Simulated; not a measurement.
Structure of amorphous Si$_{32}$N$_{40}$H$_{12}$ (periodic cell):

```xyz
84
Lattice="9.6012 0.0000 0.0000 0.0000 9.6012 0.0000 0.0000 0.0000 9.6012" Properties=species:S:1:pos:R:3 pbc="T T T"
Si     4.8061     3.1138     0.1295
Si     0.6519     0.3855     4.7941
Si     8.0625     8.0205     5.2020
Si     7.5265     6.1676     1.0953
Si     7.4981     0.5418     3.2057
Si     4.9026     0.3091     8.7129
Si     1.7540     4.5650     3.5814
Si     0.6012     7.9076     7.2532
Si     1.8123     3.0020     6.1164
Si     9.4602     7.9976     2.6856
Si     3.1720     9.4093     6.4879
Si     8.4686     5.2590     4.0235
Si     1.8104     0.3993     1.4764
Si     4.1134     2.2416     2.9503
Si     3.4360     7.6017     8.6504
Si     3.6327     6.5865     3.7603
Si     2.2679     2.1480     8.2735
Si     6.9064     3.0918     5.2531
Si     8.6681     1.2417     6.6627
Si     8.0677     5.8044     7.0535
Si     5.8634     0.5163     5.3731
Si     7.2649     3.3123     2.1702
Si     2.2803     6.5261     1.7196
Si     2.0375     3.3853     1.4260
Si     7.5593     8.9102     0.4060
Si     3.6277     9.5581     3.7132
Si     7.3904     1.4669     9.4285
Si     5.7699     6.0268     8.9349
Si     5.4171     7.2842     6.2381
Si     0.1276     2.4401     9.4950
Si     1.5740     5.2937     6.2052
Si     5.1998     8.2612     1.6152
N      2.9436     3.4583     2.9615
N      8.6609     1.7140     8.2644
N      7.3347     2.3517     3.6177
N      5.3502     3.2600     1.8829
N      7.1696     7.1763     6.3942
N      5.6819     1.7261     9.2622
N      0.1596     4.1369     3.9943
N      4.1587     8.7586     0.2056
N      2.3289     8.1660     7.3627
N      1.4176     5.0201     1.8583
N      6.9821     9.1522     4.5236
N      7.0152     1.6006     6.1823
N      9.2660     0.0581     3.3184
N      0.9642     1.9737     1.4053
N      4.7563     1.2408     4.2275
N      4.2926     8.1184     3.1249
N      7.7593     4.6153     5.6142
N      9.4585     8.4268     8.7319
N      7.5016     5.7962     8.7902
N      0.1811     6.2651     6.8883
N      4.8772     6.3041     4.9393
N      2.1870     5.9150     4.5880
N      3.0989     2.9648     0.0782
N      4.8137     8.9287     6.0742
N      5.8453     6.7204     0.9567
N      8.0235     2.7008     0.8170
N      8.8493     6.9830     4.0354
N      4.8194     6.9154     7.8203
N      3.2410     0.8676     2.3180
N      9.3323     9.0217     6.0727
N      7.6161     5.0036     2.4417
N      3.5704     0.9798     7.6962
N      1.4790     8.1425     2.0952
N      0.3580     1.8620     5.6824
N      2.3355     9.5267     4.9142
N      6.5386     9.4136     1.8784
N      8.4159     7.5928     1.3635
N      2.6421     6.4864     0.0332
N      5.2643     3.6119     5.5354
N      5.0697     4.4766     8.7480
H      1.8955     0.0897     0.0364
H      0.2716     9.3485     8.9225
H      4.9423     5.2854     5.1593
H      5.2724     4.0070     6.4856
H      0.1832     7.8226     9.4962
H      2.7333     5.5649     7.1156
H      5.0486     4.2031     2.1928
H      9.5928     3.3165     4.5816
H      4.4788     2.9547     5.5274
H      0.4751     3.9008     9.3002
H      2.2812     5.6413     9.1949
H      4.1485     4.6401     8.3275
```

These are PBE, scalar-relativistic without spin-orbit coupling (plane waves to 420 eV, PAW) values and carry that method's errors. The usual formal charges leave 20 electrons over, so the level spacing at the Fermi energy parts defect or band states and needn't be the band gap.

The cell was made by melting and quenching with the CHGNet potential and then relaxed with DFT. N atoms were pushed apart under 1.9 Å during the dynamics, to hinder bonds among them. The hot cell started wider than the set density and was brought back towards it in steps. It is the lowest in DFT energy of 2 quenches. It is a model cell: composition and starting density were chosen by hand, and all elements were melted together. No dispersion term was used. Its density started from a set value of 2.76 and ended at 2.76 g/cm³. The quench (nominally 500 K/ps over its main leg) was far faster than any real one, so the model tends to hold more defects than a real film. Values belong to this one cell and scatter from quench to quench. The volume was free in the relaxation, at fixed shape. Stress components on the final sampling reach 2.6 GPa. On a 2×2×2 Γ-centred mesh force components of up to 0.16 eV/Å stay, since the relaxation ran on the zone centre alone.

Bonds are counted up to Si-Si 2.60 Å, Si-N 2.14 Å, Si-H 1.70 Å, N-N 1.70 Å, N-H 1.26 Å, H-H 0.90 Å. Two cations that share two anions don't count as bonded, nor two that share one unless they lie closer than Si-Si 2.38 Å.

### Question
Give the coordination numbers, mean bond lengths and angles.

### Answer

```json
{
  "Mean coordination of Si by anions": "3.53 (1 with 1, 3 with 2, 6 with 3, 22 with 4); 10 close contacts or bonds to cations besides",
  "Mean coordination of N": "3.05 (38 with 3, 2 with 4)",
  "Mean coordination of H": "1.00 (12 with 1)",
  "Mean Si-N bond": "1.777 Å (spread 0.066 Å, 113 counted)",
  "Mean Si-Si bond": "2.368 Å (spread 0.089 Å, 5 counted)",
  "Mean N-H bond": "1.029 Å (spread 0.007 Å, 9 counted)",
  "Mean Si-H bond": "1.496 Å (spread 0.016 Å, 3 counted)",
  "Bond angle at Si": "mean 109.4°, spread 13.9°",
  "Bond angle at N": "mean 116.2°, spread 14.6°"
}
```

### Question
Which atoms depart from the most common coordination of their element?

### Answer
Si6 has 3 (N38 1.71 Å, N40 1.75 Å, N64 1.81 Å); Si9 has 3 (N66 1.90 Å, Si31 2.31 Å, Si17 2.36 Å); Si25 has 3 (N69 1.84 Å, N68 1.86 Å, Si27 2.24 Å); Si30 has 5 (H82 1.51 Å, N34 1.78 Å, N46 1.79 Å, N58 1.96 Å, Si17 2.48 Å); N36 has 4 (H79 1.04 Å, Si1 1.84 Å, Si14 1.93 Å, Si22 1.94 Å); N62 has 4 (Si3 1.84 Å, Si8 1.84 Å, Si2 1.85 Å, Si19 2.03 Å).

### Question
What Bader charges do the atoms carry, from a run on the zone centre alone?

### Answer
Means (range): Si +2.72 e (+0.49 to +3.12), N -2.22 e (-2.36 to -1.56), H +0.15 e (-0.67 to +0.46).
```json
[
 {"atom": "Si1", "charge (e)": "+3.11"},
 {"atom": "Si2", "charge (e)": "+3.04"},
 {"atom": "Si3", "charge (e)": "+3.10"},
 {"atom": "Si4", "charge (e)": "+3.02"},
 {"atom": "Si5", "charge (e)": "+3.02"},
 {"atom": "Si6", "charge (e)": "+2.39"},
 {"atom": "Si7", "charge (e)": "+3.05"},
 {"atom": "Si8", "charge (e)": "+3.08"},
 {"atom": "Si9", "charge (e)": "+0.49"},
 {"atom": "Si10", "charge (e)": "+3.07"},
 {"atom": "Si11", "charge (e)": "+3.08"},
 {"atom": "Si12", "charge (e)": "+3.05"},
 {"atom": "Si13", "charge (e)": "+2.88"},
 {"atom": "Si14", "charge (e)": "+3.06"},
 {"atom": "Si15", "charge (e)": "+3.10"},
 {"atom": "Si16", "charge (e)": "+2.26"},
 {"atom": "Si17", "charge (e)": "+1.18"},
 {"atom": "Si18", "charge (e)": "+3.04"},
 {"atom": "Si19", "charge (e)": "+3.01"},
 {"atom": "Si20", "charge (e)": "+3.00"},
 {"atom": "Si21", "charge (e)": "+3.11"},
 {"atom": "Si22", "charge (e)": "+3.07"},
 {"atom": "Si23", "charge (e)": "+2.32"},
 {"atom": "Si24", "charge (e)": "+3.03"},
 {"atom": "Si25", "charge (e)": "+1.19"},
 {"atom": "Si26", "charge (e)": "+3.10"},
 {"atom": "Si27", "charge (e)": "+2.55"},
 {"atom": "Si28", "charge (e)": "+3.10"},
 {"atom": "Si29", "charge (e)": "+3.12"},
 {"atom": "Si30", "charge (e)": "+2.60"},
 {"atom": "Si31", "charge (e)": "+1.91"},
 {"atom": "Si32", "charge (e)": "+3.06"},
 {"atom": "N33", "charge (e)": "-2.34"},
 {"atom": "N34", "charge (e)": "-2.32"},
 {"atom": "N35", "charge (e)": "-2.27"},
 {"atom": "N36", "charge (e)": "-1.97"},
 {"atom": "N37", "charge (e)": "-2.33"},
 {"atom": "N38", "charge (e)": "-2.35"},
 {"atom": "N39", "charge (e)": "-2.01"},
 {"atom": "N40", "charge (e)": "-2.28"},
 {"atom": "N41", "charge (e)": "-2.32"},
 {"atom": "N42", "charge (e)": "-2.28"},
 {"atom": "N43", "charge (e)": "-2.36"},
 {"atom": "N44", "charge (e)": "-2.32"},
 {"atom": "N45", "charge (e)": "-2.27"},
 {"atom": "N46", "charge (e)": "-2.27"},
 {"atom": "N47", "charge (e)": "-2.31"},
 {"atom": "N48", "charge (e)": "-2.33"},
 {"atom": "N49", "charge (e)": "-2.22"},
 {"atom": "N50", "charge (e)": "-1.58"},
 {"atom": "N51", "charge (e)": "-2.22"},
 {"atom": "N52", "charge (e)": "-2.30"},
 {"atom": "N53", "charge (e)": "-2.02"},
 {"atom": "N54", "charge (e)": "-2.29"},
 {"atom": "N55", "charge (e)": "-2.31"},
 {"atom": "N56", "charge (e)": "-2.31"},
 {"atom": "N57", "charge (e)": "-2.29"},
 {"atom": "N58", "charge (e)": "-2.28"},
 {"atom": "N59", "charge (e)": "-2.31"},
 {"atom": "N60", "charge (e)": "-2.34"},
 {"atom": "N61", "charge (e)": "-2.34"},
 {"atom": "N62", "charge (e)": "-2.33"},
 {"atom": "N63", "charge (e)": "-2.29"},
 {"atom": "N64", "charge (e)": "-2.27"},
 {"atom": "N65", "charge (e)": "-2.22"},
 {"atom": "N66", "charge (e)": "-2.27"},
 {"atom": "N67", "charge (e)": "-2.33"},
 {"atom": "N68", "charge (e)": "-2.27"},
 {"atom": "N69", "charge (e)": "-2.31"},
 {"atom": "N70", "charge (e)": "-1.97"},
 {"atom": "N71", "charge (e)": "-1.56"},
 {"atom": "N72", "charge (e)": "-1.97"},
 {"atom": "H73", "charge (e)": "-0.67"},
 {"atom": "H74", "charge (e)": "+0.39"},
 {"atom": "H75", "charge (e)": "+0.46"},
 {"atom": "H76", "charge (e)": "+0.39"},
 {"atom": "H77", "charge (e)": "+0.43"},
 {"atom": "H78", "charge (e)": "-0.67"},
 {"atom": "H79", "charge (e)": "+0.42"},
 {"atom": "H80", "charge (e)": "+0.45"},
 {"atom": "H81", "charge (e)": "+0.41"},
 {"atom": "H82", "charge (e)": "-0.65"},
 {"atom": "H83", "charge (e)": "+0.41"},
 {"atom": "H84", "charge (e)": "+0.40"}
]
```
